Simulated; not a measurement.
Start of a relaxation of fcc Au (0 0 1) on rock-salt MgO (0 0 1) (film strained to the substrate, started from cuts of the bulks and a machine-learned relaxation; slabs Mg8O8 and Au6, which can lie off the formulas), prepared with a machine-learned potential:

```xyz
22
Lattice="3.0078 0.0000 -0.0014 0.0000 3.0078 0.0014 0.7381 1.5185 30.7676" Properties=species:S:1:pos:R:3 pbc="T T T"
Mg     2.9976     3.0240     3.5324
Mg     1.4933     1.5230     1.3989
Mg     3.0023     3.0155     7.7923
Mg     1.4968     1.5145     5.6626
Mg     3.0026     3.0171    12.0576
Mg     1.4987     1.5116     9.9242
Mg     3.0023     3.0238    16.3408
Mg     1.4980     1.5153    14.1894
O      1.4936     1.5204     3.5633
O      2.9971     3.0286     1.4350
O      1.4982     1.5123     7.8012
O      3.0006     3.0189     5.6847
O      1.4987     1.5133    12.0400
O      3.0025     3.0160     9.9196
O      1.4985     1.5201    16.2914
O      3.0020     3.0191    14.1694
Au     2.9981     2.5034    21.2113
Au     1.4944     0.9854    19.2739
Au     3.0002     2.5107    25.2249
Au     1.4931     4.0187    23.2298
Au     3.0199     2.4730    29.1511
Au     1.5110     3.9873    27.2396
```

Computed with PBE (plane waves to 420 eV, PAW). Spin–orbit coupling is left out; the runs are not spin-polarised. Its k-point mesh 10×10×1, Fermi–Dirac width 0.05 eV.

Held fixed: cell quantities a, b, gamma; free forces relaxed under 0.04 eV/Å.

Question: What does it relax into, and how much energy is released?

Answer: The energy falls by 0.202 eV, and the end has space group P1.

```xyz
22
Lattice="3.0076 0.0004 -0.0350 0.0004 3.0070 0.0698 0.3940 2.2173 30.2435" Properties=species:S:1:pos:R:3 pbc="T T T"
Mg     2.7407     3.4022     3.4206
Mg     1.2110     1.9496     1.2492
Mg     2.7913     3.3010     7.6722
Mg     1.2621     1.8478     5.5274
Mg     2.8416     3.2008    11.9260
Mg     1.3125     1.7471     9.7811
Mg     2.8919     3.1006    16.2041
Mg     1.3626     1.6474    14.0314
O      1.2369     1.8983     3.4017
O      2.7158     3.4522     1.3025
O      1.2873     1.7973     7.6577
O      2.7661     3.3514     5.5493
O      1.3376     1.6973    11.9097
O      2.8165     3.2509     9.8016
O      1.3878     1.5978    16.1554
O      2.8666     3.1513    14.0574
Au     2.9534     2.9833    20.8251
Au     1.4243     1.5309    18.8429
Au     3.0087     2.8710    24.8128
Au     1.4768     4.4313    22.8743
Au     3.0641     2.7630    28.7767
Au     1.5343     4.3171    26.8631
```
